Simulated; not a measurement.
Cell and atoms of amorphous hafnium silicate (Si$_{20}$O$_{47}$Hf$_{4}$):

```yaml
crystal:
  lattice:
    - [10.17413, 0.00000, 0.00000]
    - [0.00000, 10.17413, 0.00000]
    - [0.00000, 0.00000, 10.17413]
  atoms:
    - { symbol: Si, position: [0.78918, 0.81680, 0.51937] }
    - { symbol: Si, position: [0.33597, 0.79606, 0.15959] }
    - { symbol: Si, position: [0.28330, 0.42199, 0.53787] }
    - { symbol: Si, position: [0.93966, 0.67518, 0.10148] }
    - { symbol: Si, position: [0.94067, 0.06621, 0.62712] }
    - { symbol: Si, position: [0.93544, 0.57980, 0.38290] }
    - { symbol: Si, position: [0.84369, 0.33568, 0.56718] }
    - { symbol: Si, position: [0.57006, 0.93563, 0.03086] }
    - { symbol: Si, position: [0.46716, 0.13640, 0.81572] }
    - { symbol: Si, position: [0.22957, 0.34593, 0.82280] }
    - { symbol: Si, position: [0.94654, 0.18847, 0.13513] }
    - { symbol: Si, position: [0.21706, 0.68877, 0.42343] }
    - { symbol: Si, position: [0.07452, 0.93915, 0.18079] }
    - { symbol: Si, position: [0.45227, 0.01926, 0.51942] }
    - { symbol: Si, position: [0.16559, 0.97440, 0.47099] }
    - { symbol: Si, position: [0.56406, 0.40541, 0.47215] }
    - { symbol: Si, position: [0.22456, 0.55730, 0.04264] }
    - { symbol: Si, position: [0.94085, 0.25605, 0.83969] }
    - { symbol: Si, position: [0.47122, 0.28942, 0.19490] }
    - { symbol: Si, position: [0.20034, 0.33481, 0.25127] }
    - { symbol: O, position: [0.70354, 0.48786, 0.91331] }
    - { symbol: O, position: [0.58955, 0.56182, 0.46242] }
    - { symbol: O, position: [0.31533, 0.73151, 0.30628] }
    - { symbol: O, position: [0.09524, 0.04449, 0.59594] }
    - { symbol: O, position: [0.23618, 0.47023, 0.17664] }
    - { symbol: O, position: [0.09081, 0.28654, 0.87712] }
    - { symbol: O, position: [0.46566, 0.08286, 0.66584] }
    - { symbol: O, position: [0.97402, 0.81605, 0.17492] }
    - { symbol: O, position: [0.68595, 0.33556, 0.54698] }
    - { symbol: O, position: [0.46982, 0.02391, 0.92975] }
    - { symbol: O, position: [0.90732, 0.44248, 0.46450] }
    - { symbol: O, position: [0.17384, 0.81688, 0.50706] }
    - { symbol: O, position: [0.02422, 0.05839, 0.08506] }
    - { symbol: O, position: [0.89208, 0.18679, 0.53263] }
    - { symbol: O, position: [0.30303, 0.58852, 0.52270] }
    - { symbol: O, position: [0.59822, 0.80754, 0.93885] }
    - { symbol: O, position: [0.20898, 0.35926, 0.41122] }
    - { symbol: O, position: [0.08195, 0.99088, 0.33411] }
    - { symbol: O, position: [0.25890, 0.47555, 0.91005] }
    - { symbol: O, position: [0.05329, 0.28719, 0.20483] }
    - { symbol: O, position: [0.30579, 0.04606, 0.45675] }
    - { symbol: O, position: [0.33820, 0.23184, 0.83567] }
    - { symbol: O, position: [0.49100, 0.39150, 0.07294] }
    - { symbol: O, position: [0.92146, 0.10817, 0.78175] }
    - { symbol: O, position: [0.47271, 0.87781, 0.15671] }
    - { symbol: O, position: [0.72692, 0.87949, 0.38696] }
    - { symbol: O, position: [0.86503, 0.93037, 0.60262] }
    - { symbol: O, position: [0.87160, 0.25696, 0.99508] }
    - { symbol: O, position: [0.88275, 0.35788, 0.72643] }
    - { symbol: O, position: [0.84265, 0.69765, 0.98011] }
    - { symbol: O, position: [0.32966, 0.67763, 0.05244] }
    - { symbol: O, position: [0.51638, 0.61616, 0.76362] }
    - { symbol: O, position: [0.82957, 0.14650, 0.23282] }
    - { symbol: O, position: [0.58178, 0.18039, 0.15328] }
    - { symbol: O, position: [0.32028, 0.23398, 0.21261] }
    - { symbol: O, position: [0.46257, 0.86134, 0.53807] }
    - { symbol: O, position: [0.88617, 0.69858, 0.47507] }
    - { symbol: O, position: [0.88590, 0.58162, 0.22844] }
    - { symbol: O, position: [0.55358, 0.08176, 0.41332] }
    - { symbol: O, position: [0.52806, 0.35739, 0.32670] }
    - { symbol: O, position: [0.69890, 0.74797, 0.63918] }
    - { symbol: O, position: [0.20127, 0.39091, 0.67007] }
    - { symbol: O, position: [0.59926, 0.22656, 0.83559] }
    - { symbol: O, position: [0.43287, 0.37323, 0.56185] }
    - { symbol: O, position: [0.21836, 0.89927, 0.12827] }
    - { symbol: O, position: [0.07445, 0.61159, 0.03992] }
    - { symbol: O, position: [0.09461, 0.60185, 0.37474] }
    - { symbol: Hf, position: [0.50738, 0.68194, 0.59017] }
    - { symbol: Hf, position: [0.69089, 0.67183, 0.84800] }
    - { symbol: Hf, position: [0.67345, 0.03046, 0.26646] }
    - { symbol: Hf, position: [0.65306, 0.32555, 0.98768] }
```

Methods: PBE, scalar-relativistic without spin-orbit coupling; r2SCAN, scalar-relativistic without spin-orbit coupling; HSE06, scalar-relativistic without spin-orbit coupling. Neutral PBE cell, which sets geometry, pressure and energy: sampling: a 2×2×2 Γ-centred mesh; Fermi-Dirac width 0.02 eV; no spin polarisation. The usual formal charges leave 2 electrons over, so the level spacing at the Fermi energy parts defect or band states and needn't be the band gap. Exact exchange is cut at the faces of this 10 Å cell, which leaves hybrid gaps a finite-size error.

Preparation: random packing, a CHGNet melt and quench, and a DFT relaxation. O atoms were pushed apart under 1.9 Å during the dynamics, to hinder bonds among them. The hot cell started wider than the set density and was brought back towards it in steps. It is the lowest in DFT energy of 2 quenches. It is a model cell: composition and starting density were chosen by hand, and all elements were melted together. No dispersion term was used. Its density started from a set value of 3.20 and ended at 3.20 g/cm³. The simulated quench (nominally 320 K/ps over its main leg) is rapid and tends to freeze in more defects than a deposited or slowly cooled glass has. One small periodic cell is one sample of the glass; other quenches scatter about these values. The volume was held where the preparation left it.

### Question
Give the pressure, the energy against reference phases and the spacing of the highest filled and lowest empty levels.

### Answer

```yaml
Pressure on a 2×2×2 Γ-centred mesh: 0.65 GPa
Largest force and stress component on that mesh (the relaxation ran on the zone centre alone): 0.06 eV/Å and 2.8 GPa
Energy relative to alpha cristobalite + HfSiO4 (I4_1/amd) + silicon (lowest mix at this level among the phases computed, not always the ambient ones): 0.151 eV/atom
Level spacing at the Fermi energy on a 2×2×2 Γ-centred mesh (PBE): 2.81 eV
Level spacing at the Fermi energy at the zone centre (PBE): 2.87 eV
Level spacing at the Fermi energy at the zone centre (r2SCAN): 3.27 eV
Level spacing at the Fermi energy at the zone centre (HSE06): 4.02 eV
Distance between the nearest levels spread over more than a fifth of the atoms or a third of the atoms of their main element (six at least) (PBE, zone centre): 4.77 eV
```

### Question
At PBE and the zone centre, how localised are the states just below and above the Fermi level (participation number: the atoms over which a state spreads)?

### Answer
The highest filled state is spread over 4.6 atoms' worth, largest on Si8, with weights by element (charge in smoothed Voronoi cells) Si 0.43, O 0.38, Hf 0.19. The lowest empty state is spread over 39.8 atoms' worth, largest on Hf69, with weights by element (charge in smoothed Voronoi cells) O 0.62, Si 0.20, Hf 0.18.

At PBE the levels at the filled edge of the gap are localised (band-tail or defect states), and the nearest spread-out levels lie 4.8 eV apart at the zone centre.

Cut-offs for bonds: Si-Si 2.60 Å, Si-O 1.92 Å, Si-Hf 2.89 Å, O-O 1.58 Å, O-Hf 2.65 Å, Hf-Hf 3.34 Å. Two cations that share two anions don't count as bonded, nor two that share one unless they lie closer than Si-Si 2.38 Å, Si-Hf 2.81 Å, Hf-Hf 3.25 Å.

Added carriers, by the program with PBE, scalar-relativistic without spin-orbit coupling on the zone centre alone. Charged cells keep the cell fixed and stand in a uniform background, with no image correction, at a width of 0.01 eV; where the count is odd the moment is locked at 1 μB, unless the neutral cell bore moments. Each starts from the undistorted neutral geometry alone. PBE's self-interaction favours spread-out carriers, so it can miss traps that a hybrid finds.

### Question
What happens at PBE when the cell takes an extra electron and the atoms relax?

### Answer
Relaxation lowers the charged cell by 0.28 eV. The largest moves are O53 0.38 Å, O46 0.35 Å, O47 0.26 Å, Si11 0.25 Å. The level that holds the added charge spreads over 6.9 atoms' worth, most on Si11 (weight 0.30): a partly localised carrier. Bonds formed: O45-Hf70. Made neutral again at that geometry, the cell lies +1.53 eV from the neutral start.

### Question
What happens at PBE when the cell takes a hole and the atoms relax?

### Answer
Relaxation lowers the charged cell by 1.71 eV. The largest moves are O36 1.04 Å, O52 0.89 Å, Hf71 0.88 Å, O43 0.88 Å. The level that was emptied spreads over 19.0 atoms' worth, most on Hf69 (weight 0.18): a partly localised carrier. Bonds broken: O54-Hf71. Bonds formed: Si8-O54, O49-Hf71. Made neutral again at that geometry, the cell lies +1.50 eV from the neutral start (a closed shell was imposed there, with levels 0.52 eV apart, so this is an upper bound).

### Question
What happens at PBE when the cell takes two holes and the atoms relax?

### Answer
Relaxation lowers the charged cell by 5.86 eV. The largest moves are Hf70 1.20 Å, O43 1.02 Å, O36 1.00 Å, O54 0.92 Å. The level that was emptied spreads over 3.9 atoms' worth, most on Hf70 (weight 0.49): a localised (trapped) carrier, which neighbours of that atom can share. Bonds broken: O54-Hf71. Bonds formed: Si8-O54, O34-Hf70. Made neutral again at that geometry, the cell lies +1.95 eV from the neutral start (a closed shell was imposed there, with levels 0.40 eV apart, so this is an upper bound).

A PBE run started with 1 μB on atoms that lack a bond or may hold spare charge lost its moments; other starts weren't tried.
